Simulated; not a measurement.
Consider a periodic stack without vacuum, bcc Nb (0 0 1) on zinc-blende CdTe (0 0 1) (film strained to the substrate, started from cuts of the bulks and a machine-learned relaxation; slabs Cd4Te4 and Nb12, which can lie off the formulas): substrate slab Cd4Te4, film Nb12, surface cells [[1, 0], [1, 1]] and [[-1, 1], [-1, -1]], film strained by 0.0 and 0.0 %, outermost planes Te/Cd and Nb/Nb as cut, which need not be the usual terminations and can put a slab off its formula. Its start:

```yaml
crystal:
  lattice:
    - [4.68105, 0.00000, -0.02530]
    - [0.00000, 4.68105, 0.05292]
    - [-2.46922, 1.86975, 22.13817]
  atoms:
    - { symbol: Cd, position: [0.10145, 0.90324, 0.24698] }
    - { symbol: Cd, position: [0.75997, 0.47516, 0.05547] }
    - { symbol: Cd, position: [0.93892, 0.71651, 0.50869] }
    - { symbol: Cd, position: [0.68662, 0.34035, 0.39870] }
    - { symbol: Te, position: [0.94057, 0.43272, 0.18191] }
    - { symbol: Te, position: [0.25643, 0.98283, 0.04623] }
    - { symbol: Te, position: [0.42389, 0.22015, 0.51484] }
    - { symbol: Te, position: [0.61639, 0.87100, 0.33036] }
    - { symbol: Nb, position: [0.01975, 0.64773, 0.66644] }
    - { symbol: Nb, position: [0.51718, 0.14857, 0.66830] }
    - { symbol: Nb, position: [0.97218, 0.18007, 0.59430] }
    - { symbol: Nb, position: [0.48019, 0.68344, 0.59426] }
    - { symbol: Nb, position: [0.11683, 0.57981, 0.81888] }
    - { symbol: Nb, position: [0.61558, 0.07999, 0.81914] }
    - { symbol: Nb, position: [0.06552, 0.11305, 0.74296] }
    - { symbol: Nb, position: [0.56648, 0.61401, 0.74308] }
    - { symbol: Nb, position: [0.20973, 0.51604, 0.96789] }
    - { symbol: Nb, position: [0.70963, 0.01500, 0.96802] }
    - { symbol: Nb, position: [0.16463, 0.04776, 0.89441] }
    - { symbol: Nb, position: [0.66610, 0.54718, 0.89524] }
```

The start was prepared with a machine-learned potential, and the result is one local minimum, with the in-plane cell held and forces under 0.04 eV/Å; the film can end far from its bulk form.

Method: PBE (plane waves to 420 eV, PAW). No spin–orbit coupling; the runs are not spin-polarised. Its k-point mesh 7×7×1, Fermi–Dirac width 0.05 eV.

Question: Predict the relaxed interface.

Answer: 
| Property | Result |
|---|---|
| interface area | 21.9 Å² |
| period | 22.42 Å |
| heights between the nearest atoms of the two slabs at the two interfaces | 1.68 and 1.68 Å |
| Cd–Nb contacts across the interfaces within 1.22 times the sum of covalent radii | 10, mean 3.26 Å |
| Nb–Te contacts across the interfaces within 1.22 times the sum of covalent radii | 10, mean 2.95 Å |
